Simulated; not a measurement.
Consider TaN in the rock salt structure (space group Fm-3m, No. 225; a = 4.417 Å).

(Cell as relaxed with PBE.)

Levels (PAW): PBE (420 eV, no spin-orbit coupling); r2SCAN (500 eV, without spin-orbit coupling).

Each level relaxes its own structure.

```tsv
base	PBE	r2SCAN
volume per atom	10.77 Å³	10.62 Å³
lattice parameter a	4.417 Å	4.396 Å
band gap	zero	zero
```

It is then changed as follows: a fraction x = 0.333 of the Ta sites is given to Nb, ordered in a cell of 6 atoms (starting symmetry Immm) and fully relaxed.

```csv
quantity,PBE,r2SCAN
shortest interatomic distance,2.166 Å,___
deviation of the volume from the linear (Vegard-type) interpolation,+0.2 %,___
```

Given the PBE results, estimate those of r2SCAN.


- shortest interatomic distance, r2SCAN: 2.135 Å
- deviation of the volume from the linear (Vegard-type) interpolation, r2SCAN: +0.5 %

PBE's shortest interatomic distance lies 0.031 Å above r2SCAN's (1.5 %); PBE's deviation of the volume from the linear lies 0.3 % below r2SCAN's. Neither level is exact; r2SCAN is the comparison here, not a measurement.

Each cell is one ordered arrangement of few atoms, which overstates ordering effects compared with a random alloy. No phonon test of stability was made. All final runs are without spin polarisation. This is not the structure that TaN has at room temperature and ambient pressure.
